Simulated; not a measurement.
The reference is Al in the fcc (Cu type) structure (space group Fm-3m, No. 225; a = 4.040 Å). Axes: x, y, z lie along the cube axes.

Computed with Kohn–Sham DFT with the PBE functional, run with PAW and 420 eV plane waves, no spin-orbit coupling.

One change was made to it. Results:

The excess energy per area of both faces (slab less bulk energy over the cell's area: twice a surface energy) amounts to 1.7 J/m² (uncertain by up to 0.1 J/m²); the layer's space group (with vacuum) comes out as P-3m1 (No. 164); the thickness between the outermost nuclei amounts to 9.47 Å.

### Question
Name the change that was made.
A) 7 layers
B) 2 layers
C) 5 layers
D) 3 layers

### Answer
C, 5 layers. For comparison, the excess energy per area of both faces in the other runs: 3 layers gives 1.6 J/m²; 2 layers gives 1.61 J/m²; 7 layers gives 1.7 J/m².

The excess energy carries the mismatch between the slab's and the bulk's meshes. Each relaxation kept the symmetry of its starting cell; stability was not tested.
